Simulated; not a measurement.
zinc blende CuCl; conventional cell a = b = c = 5.290 Å, α = β = γ = 90.00°.

Dynamical quadrupoles are not included in the interpolation of the phonons between the solved wave vectors. Unless called populations, κ holds the coherence term between modes besides the Boltzmann populations.

Q: Estimate the lattice thermal conductivity at 300 K from the linearised phonon Boltzmann equation (three-phonon plus isotope scattering), the program, PBEsol functional, plane-wave PAW (third-order constants from a 54-atom supercell out to 4.8 Å, harmonic mesh 6×6×6, k mesh 6×6×6, scattering mesh 17×17×17).

A: κ = 2.6 W/(m K). Four-phonon, boundary and defect scattering are left out; adding them would lower the computed value.

The PAW data sets were generated under PBE and serve the other functionals too.
